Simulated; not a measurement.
The reference is LuAl3 in the Cu3Au type structure (space group Pm-3m, No. 221; a = 4.1459 Å; a cell from a computed database, its experimental status unchecked; relaxed with 0.1 eV smearing). Axes: x, y, z lie along the cube axes.

One thing is altered: the cell is stretched by 0.23 % along y with no lateral relaxation, atoms relaxed at fixed cell.

Levels (PAW): PBEsol (420 eV, no SOC); PBEsol+SOC (420 eV, noncollinear with spin-orbit coupling).

The geometry is relaxed with PBEsol.

PBEsol pressure: -0.2 GPa

Problem. How does going to PBEsol+SOC change the pressure?

Solution. The pressure falls by 0.2 GPa, from -0.2 GPa to -0.4 GPa.

Single points use the geometry relaxed with PBEsol. Differences between runs with and without spin-orbit coupling are approximate. The cells carry an imposed strain or load. Whether these cells are dynamically stable was not tested.
